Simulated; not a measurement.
Total energies of slabs of the (111) face of fcc Ni, ferromagnetic (5.363 Å² a face), relaxed in the 1x1 cell at growing thickness on one mesh; they count from the potentials' own zero. For a series of one composition E(N) = N·e + 2γA once the faces are apart.

These are PBE (plane waves to 420 eV, PAW) values and carry that method's errors.

```json
[
 {"slab": "2 atoms", "atoms N": "2", "E (eV)": "-11678.156"},
 {"slab": "3 atoms", "atoms N": "3", "E (eV)": "-17517.870"},
 {"slab": "4 atoms", "atoms N": "4", "E (eV)": "?"},
 {"slab": "5 atoms", "atoms N": "5", "E (eV)": "-29197.310"},
 {"slab": "6 atoms", "atoms N": "6", "E (eV)": "-35037.024"},
 {"slab": "7 atoms", "atoms N": "7", "E (eV)": "-40876.750"},
 {"slab": "8 atoms", "atoms N": "8", "E (eV)": "-46716.470"},
 {"slab": "10 atoms", "atoms N": "10", "E (eV)": "-58395.915"},
 {"slab": "12 atoms", "atoms N": "12", "E (eV)": "-70075.357"},
 {"slab": "16 atoms", "atoms N": "16", "E (eV)": "-93434.242"}
]
```

### Question
Fit a straight line y = a·x + b by least squares to the 9 complete rows (x: atoms N; y: E (eV)).

### Answer
the means are x̄ = 7.6666667 and ȳ = -44769.89933; Σ(x − x̄)² = 158.00 and Σ(x − x̄)(y − ȳ) = -922675.878, so a = -5839.72075 and b = ȳ − a·x̄ = 1.2931. The largest residual is 0.0076. The slope is the bulk energy an atom on this mesh, and γ = b/2A = 1.93 J/m² (1 eV/Å² = 16.02 J/m²); the thickest slab against a separate bulk run gives 1.95 J/m².

### Question
What does the line predict for the withheld row, 4 atoms, and what did the calculation give?

### Answer
the line gives -23357.590; the calculation gave -23357.586, a miss of 0.004, of the size of the fitted rows' scatter and rounding.
